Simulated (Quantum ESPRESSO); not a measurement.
The end of a Quantum ESPRESSO log for SrSi (P1, 2 atoms in the cell) (DFT, LDA (PZ), plane waves, PSlibrary PAW (LDA) pseudopotentials):

```
     Self-consistent Calculation

     iteration #  1     ecut=    50.00 Ry     beta= 0.30

     negative rho (up, down):  1.292E+03 0.000E+00

     total energy              =   -3067.56226563 Ry
     estimated scf accuracy    <15867108.16517375 Ry

     iteration #  2     ecut=    50.00 Ry     beta= 0.30
     c_bands:  1 eigenvalues not converged
     c_bands:  1 eigenvalues not converged
     c_bands:  1 eigenvalues not converged
     c_bands:  2 eigenvalues not converged
     c_bands:  1 eigenvalues not converged
   [... 84 lines left out ...]
     c_bands:  2 eigenvalues not converged
     c_bands:  2 eigenvalues not converged
   [... lines left out ...]
     estimated scf accuracy    <  964399.96188087 Ry

     iteration #  3     ecut=    50.00 Ry     beta= 0.30

     negative rho (up, down):  2.479E+03 0.000E+00

     total energy              =  -24188.37826545 Ry
     estimated scf accuracy    < 5412374.52597953 Ry

   [... 60 blocks of this kind left out ...]

     iteration # 64     ecut=    50.00 Ry     beta= 0.30

     negative rho (up, down):  4.041E+03 0.000E+00

     total energy              =  -25691.58063662 Ry
     estimated scf accuracy    <       0.00000009 Ry

     iteration # 65     ecut=    50.00 Ry     beta= 0.30

     negative rho (up, down):  4.041E+03 0.000E+00
     End of self-consistent calculation

     Number of k-points >= 100: set verbosity='high' to print the bands.

     the Fermi energy is ********** ev

!    total energy              =  -25691.58063710 Ry
     estimated scf accuracy    <          1.3E-10 Ry
     smearing contrib. (-TS)   =      -0.00002578 Ry
     internal energy E=F+TS    =  -25691.58061131 Ry

   [... lines left out ...]
     Total force =  1687.069353     Total SCF correction =     0.000002
   [... lines left out ...]

     number of scf cycles    =   1
     number of bfgs steps    =   0

     energy             new  =  -25691.5806370955 Ry

     new trust radius        =       0.5000000000 bohr
     new conv_thr            =       0.0000000010 Ry

ATOMIC_POSITIONS (angstrom)
Sr               0.0654183255        0.2368180660       -0.0284595732
Si               1.8362766745        1.6648769340        1.9301545732

     NEW-OLD atomic charge density approx. for the potential

     negative rho (up, down):  4.042E+03 0.000E+00

     Self-consistent Calculation

     iteration #  1     ecut=    50.00 Ry     beta= 0.30

 %%%%%%%%%%%%%%%%%%%%%%%%%%%%%%%%%%%%%%%%%%%%%%%%%%%%%%%%%%%%%%%%%%%%%%%%%%%%%%
     Error in routine cdiaghg (35):
     S matrix not positive definite
 %%%%%%%%%%%%%%%%%%%%%%%%%%%%%%%%%%%%%%%%%%%%%%%%%%%%%%%%%%%%%%%%%%%%%%%%%%%%%%

     stopping ...
```

Main settings of its input:

```
setting                                                                       value
-------------  --------------------------------------------------------------------
ecutwfc                                                                       50 Ry
ecutrho                                                                      350 Ry
occupations                                                                smearing
smearing                                                         marzari-vanderbilt
degauss                                                                0.0099958 Ry
potentials     {Sr: Sr.pz-spn-kjpaw_psl.1.0.0.UPF, Si: Si.pz-n-kjpaw_psl.1.0.0.UPF}
K_POINTS                                                      automatic 6 6 6 1 1 1
forc_conv_thr                                                        0.0012 Ry/bohr
conv_thr                                                                   1e-09 Ry
mixing_beta                                                                     0.3
```

What can be behind this stop?

The run had gone wrong well before the stop: the first SCF cycle met its threshold on an unphysical state, with a huge negative density, a Fermi energy too large for its field and a total force of 1687 Ry/bohr. Its energy and forces mean nothing, and neither does the relaxation step taken from them.

Usual suspects for this error, not tested here, are a poor potential file or a solver that has lost orthogonality.

The starting cell comes from a database of computed structures (which also holds hypothetical and non-ambient phases and stackings), without a prior relaxation at this level. For this run, on top of that: atoms moved at random.
